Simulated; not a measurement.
Defect migration in beta Ga2O3: interstitial F, charge state -1. The step: a concerted move, in which F travels most; the atom moves 2.27 Å along (0.10, 0.50, 0.25) of the unit cell; the moving atom starts with neighbours 2 Ga at 1.97; O at 2.31, 2 O at 2.37, 2 O at 2.45, O at 2.49 Å and ends with 2 Ga at 1.97; O at 2.31, 2 O at 2.37, 2 O at 2.45, O at 2.49 Å. DFT values are from the program (plane-wave PAW, 420 eV unless said) in a cell of 120 host sites, spin-restricted, static, with no finite-size correction. The charge state is imposed; whether it is stable for some Fermi level was not computed. Sites that were not tried may lie lower. For the PBE band: the saddle point's order was not checked, and it lies on a symmetry element of the cell, where a band can be held.

| Level | Forward barrier (eV) | Cost of the band or of the saddle's single point |
|---|---|---|
| CHGNet universal potential (has no charge state), its own band | 0.29 | - |
| PBE, the Γ point alone, band relaxed | 0.45 | around 40 core-minutes (rough) |
| PBE, a 2×2×2 k-point mesh shifted by half a step, same geometries | 0.49 | around 11 core-minutes (rough) |
| r2SCAN at 500 eV, the Γ point alone, same geometries | 0.59 | about 4 core-minutes (a rough figure) |

The program is a code for electronic structure.
